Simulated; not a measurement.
Starting geometry of a relaxation of a model of amorphous In20Sn2O34H2, as a machine-learned potential (CHGNet) left it. It is a model cell: composition and starting density were chosen by hand, and all elements were melted together. Formal charges leave 2 electrons over.

```xyz
58
Lattice="9.1990 0.0000 0.0000 0.0000 9.1990 0.0000 0.0000 0.0000 9.1990" Properties=species:S:1:pos:R:3 pbc="T T T"
In     6.7101     2.2964     3.8412
In     7.6399     1.3973     0.9615
In     0.4181     5.4793     5.3613
In     4.9209     6.3889     7.4374
In     8.0139     7.0191     8.2636
In     4.0691     3.0010     6.0859
In     9.1387     5.0386     2.1556
In     6.0706     7.7533     1.9162
In     0.1562     8.7323     3.6093
In     1.6147     1.5361     0.3357
In     4.9415     0.7121     8.6725
In     2.3390     9.1005     6.6534
In     6.1637     4.3225     0.9933
In     6.1348     5.2999     4.7042
In     1.2042     2.4148     4.9684
In     7.3649     3.2110     7.0784
In     2.2934     7.4923     0.8835
In     1.4690     4.9005     8.2498
In     6.1454     8.7971     5.5057
In     3.0420     6.9855     4.2201
Sn     3.0431     3.9790     2.4605
Sn     3.8848     0.6342     2.9697
O      5.6387     1.4763     2.2175
O      3.2353     1.7560     7.8379
O      1.2960     3.7998     0.8616
O      3.1734     1.3319     4.9223
O      2.7875     2.0147     2.0604
O      9.0591     6.5622     3.6405
O      1.2882     4.0577     3.6758
O      6.9142     8.7547     0.1311
O      0.5087     0.5886     5.5324
O      2.8640     5.9794     2.3815
O      4.5243     8.5316     7.0436
O      4.6498     3.6479     3.8845
O      1.9660     3.9381     6.3302
O      6.2732     2.4499     8.8591
O      4.1223     4.1456     0.7057
O      2.1900     8.5320     2.9594
O      5.5837     4.3157     6.8273
O      3.1487     6.1010     8.6208
O      6.3911     5.8122     2.6379
O      4.1977     8.6621     1.1004
O      0.3269     6.4163     0.5011
O      7.8341     3.8763     4.9677
O      4.3295     6.0056     5.4519
O      1.6962     7.1621     5.8304
O      1.5333     8.8340     8.6077
O      7.3322     0.0573     3.7455
O      6.0884     1.7219     5.8664
O      7.7288     3.3652     2.0751
O      4.8551     8.2326     3.8112
O      6.2650     6.1616     9.1255
O      8.9614     2.3353     8.3889
O      0.1917     0.7619     1.8061
O      6.9353     7.0144     6.3107
O      8.7453     5.1096     7.3217
H      3.7807     4.9973     0.2011
H      9.1647     3.1277     8.9570
```

Calculation: PBE, scalar-relativistic without spin-orbit coupling (plane waves to 420 eV, PAW). Sampling: the zone centre alone; Fermi-Dirac width 0.02 eV; no spin polarisation. The cell may change its volume and shape.

Bonds are counted up to In-In 3.12 Å, In-Sn 3.09 Å, In-O 2.76 Å, In-H 2.08 Å, Sn-Sn 3.06 Å, Sn-O 2.46 Å, Sn-H 2.04 Å, O-O 1.58 Å, O-H 1.16 Å, H-H 0.90 Å. Two cations that share two anions don't count as bonded, nor two that share one unless they lie closer than In-In 3.04 Å, In-Sn 3.01 Å, Sn-Sn 2.97 Å.

### Question
What does the relaxation do?

### Answer
The energy falls by 52 meV/atom in 55 steps, and the largest force component goes from 0.36 to 0.018 eV/Å. Self-consistency was reached. The volume changes by +3.6 %, to 806.4 Å³ (the energy change holds a step of up to some meV/atom where a fresh plane-wave basis is taken at the new cell). Stress components of up to 0.0 GPa stay. Mean coordination at one set of cut-offs (metal atoms count anions alone where O, N, F or Cl are present): In 5.50 to 5.35, Sn 6.00 to 6.00, O 3.65 to 3.56, H 1.00 to 1.00.

### Question
Which 6 atoms move most, and how (Å, apart from the cell's own change and a common shift)?

### Answer

```tsv
atom	dx	dy	dz
O55	1.72	0.25	0.78
O24	0.57	-0.98	-1.03
O33	1.25	0.06	0.84
In12	-1.38	-0.26	0.39
O54	-0.20	0.72	1.23
H58	-0.15	-0.98	-0.84
```
